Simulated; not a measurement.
Start from La2O3 (space group P-3m1, No. 164; a = 3.906 Å, c = 6.040 Å).

The change: a hydrostatic pressure of 100 GPa.

Levels (PAW): PBEsol (420 eV, no spin-orbit coupling); PBEsol+SOC (420 eV, with spin-orbit coupling).

The geometry is relaxed with PBEsol.

PBEsol lowest conduction level above the VBM at special points: Γ 3.46 eV; K 3.53 eV; M 3.99 eV; A 4.18 eV
PBEsol gap character: indirect, K–Γ (47 % along) → Γ

Task: Predict the electron mass, lowest conduction level above the VBM at special points and gap character from PBEsol+SOC.

Result: The electron mass comes out as 0.96 mₑ along c, 0.65 mₑ across (at Γ); the lowest conduction level above the VBM at special points changes from Γ 3.46 eV; K 3.53 eV; M 3.99 eV; A 4.18 eV to Γ 3.36 eV; K 3.46 eV; M 3.91 eV; A 4.09 eV; the gap character changes from indirect, K–Γ (47 % along) → Γ to indirect, M → Γ.

Single points use the geometry relaxed with PBEsol. Differences between runs with and without spin-orbit coupling are approximate. Load acts through the strain it causes; cell and atoms are relaxed under it. Effective masses come from finite differences of ±0.01 Å⁻¹. No phonon test of stability was made. No other phases were tried under pressure.
